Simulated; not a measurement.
## (Ge)15/(MgSe)1 zinc blende (110) superlattice on GaAs (MgSe held in this type, which need not be the stable form) (the substrate's cell is 0.1 % off cubic on its mesh, so the two in-plane strains differ)

A (110) superlattice of 15 layers of Ge and 1 of MgSe (Ge in the diamond type, MgSe in the zinc blende type), in-plane lattice that of GaAs; the cell holds Ge30Mg1Se1 (MgSe held in this type, which need not be the stable form); the substrate's cell, relaxed on its own mesh, departs from cubic by 0.1 %.

All values below come from PBE (plane waves to 420 eV, PAW). No spin–orbit coupling; PBE gaps are too small against experiment. Its k-point mesh 8×6×1, Fermi–Dirac width 0.01 eV.

The period is 32.99 Å and the in-plane lattice vector comes out as 4.064 Å. The strain of bulk Ge held on this lattice, in plane and along the normal comes out as -0.24 and -0.34 %, then +0.22 %, the strain of bulk MgSe held on this lattice, in plane and along the normal is -4.13 and -4.23 %, then +4.22 % and the PBE gap of the superlattice over the mesh and listed points off it is closed, bands overlapping by 0.3 eV, a closing that PBE's small gaps can cause.

```
MgGe30Se
1.0
    4.06417     0.00000     0.00000
    0.00000     5.74176     0.00000
    0.00000     0.00000    32.99120
Ge Mg Se
30 1 1
Cartesian
  0.00000   0.14392   0.19082
  2.03208   1.55271   0.00363
  2.03208   2.80505   2.13928
  0.00000   4.24106   2.09512
  0.00000  -0.03578   4.13722
  2.03208   1.40199   4.18263
  2.03208   2.82934   6.21723
  0.00000   4.26921   6.18767
  0.00000  -0.04117   8.23546
  2.03208   1.39935   8.25314
  2.03208   2.82865  10.29148
  0.00000   4.26950  10.28118
  0.00000  -0.04222  12.32602
  2.03208   1.39872  12.33053
  2.03208   2.82858  14.37011
  0.00000   4.26945  14.37011
  0.00000  -0.04222  16.41420
  2.03208   1.39872  16.40969
  2.03208   2.82865  18.44874
  0.00000   4.26950  18.45904
  0.00000  -0.04117  20.50476
  2.03208   1.39935  20.48708
  2.03208   2.82934  22.52299
  0.00000   4.26921  22.55255
  0.00000  -0.03578  24.60300
  2.03208   1.40199  24.55759
  2.03208   2.80505  26.60093
  0.00000   4.24106  26.64510
  0.00000   0.14392  28.54940
  2.03208   1.55271  28.73659
  2.03208   3.08424  30.86571
  0.00000   4.67820  30.86571
```
